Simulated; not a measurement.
A run: NbP with a change (P → Al); PBEsol (plane waves to 420 eV, PAW, no spin-orbit coupling).

Input:

Input:
```yaml
crystal:
  lattice:
    - [-1.9551088827, 1.9551088827, 4.3188587491]
    - [1.9551088827, -1.9551088827, 4.3188587491]
    - [1.9551088827, 1.9551088827, -4.3188587491]
  atoms:
    - { symbol: Nb, position: [0, 0, 0] }
    - { symbol: Nb, position: [0.75, 0.25, 0.5] }
    - { symbol: Al, position: [0.5, 0.5, 0] }
    - { symbol: Al, position: [0.25, 0.75, 0.5] }
basis: { ecutwfc: 420, ecutrho_ratio: 4, xc_grid: 2, fft_grid_basis: typed }
kpoints: { mp_grid: { grid: [17, 17, 17] } }
hamiltonian:
  xc: pbesol
  dispersion: none
  pseudopotentials: { kind: paw }
scf: { occupations: { method: fermi_dirac, width: 0.05 }, convergence: { dr2_threshold: 0.0000000004 } }
output: { forces: true, stress: true }
checkpoint: { write: state.ck, write_every: 1000 }
```

Output (explanatory and most iteration lines left out):

```
Pseudopotential: Nb, paw, valence charge 13
Pseudopotential: Al, paw, valence charge 3
Crystal: 4 atoms, lattice volume = 66.034 Å³
Basis set: ecut = 420 eV, 1315 PW (Γ), exchange–correlation on 72×72×72 points (8 copies of the dense FFT grid, shifted against one another)
Bands: 20, of which v1, the nominal top of the filled ones, is band 16 counted from 1 (15 counted from 0)
Symmetry: 16 space group operations
Space group: I41/amd (ITA 141), of the structure as read, at distance tolerance 4.0e-5 Å
k-points: 405 of 4913
Functional: x = pbesol(κ = 0.804, μ = 0.12345679012345678), c = pbesol(β = 0.046)
SCF iter   1: F=—  HF=-10040.960101 eV  |F-HF|=—  |Δ(HF+E_count)|=         —  Δρ=4.70e-3  dr2=9.77e-3  ethr=1.77e-3  ⟨swp⟩=5.9  Hψ=40307  notcnv=0
SCF iter   2: F=—  HF=-10040.957461 eV  |F-HF|=—  |Δ(HF+E_count)|=   2.64e-3  Δρ=2.53e-3  dr2=2.96e-3  ethr=3.05e-5  ⟨swp⟩=1.0  Hψ=11359  notcnv=0
SCF 1 converged in 7 iterations: F = -10040.956592 eV  dr2 = 2.07e-11
SCF converged after 7 iterations
Free energy (F): -10040.956592 eV
Internal energy: -10040.939028 eV  (E = F + TS)
E sigma→0 (E₀):  -10040.947810 eV
Entropy (-TS):   -0.017564 eV (-4.391 meV/atom)
Fermi energy:    13.666960 eV
--- Forces (eV/Å), atoms counted from 1 ---
  atom   1  Nb     0.00000000     0.00000000     0.00000000
  atom   2  Nb     0.00000000     0.00000000     0.00000000
  atom   3  Al     0.00000000     0.00000000     0.00000000
  atom   4  Al     0.00000000     0.00000000     0.00000000
--- Stress (GPa, compression-positive) ---
       -0.009544       0.000000       0.000000
        0.000000      -0.009544      -0.000000
        0.000000      -0.000000       0.000085
  P = ⅓ Tr σ = -0.0063 GPa (-0.063 kbar)
```

Whether these cells are dynamically stable was not tested. The final runs are not spin-polarised. The cell was made from NbP by this change: P → Al; the result is a hypothetical phase, not in the database extracts checked. NbAl (to I4_1/amd) changed shape or symmetry markedly on relaxing and may have left the parent's structure type.
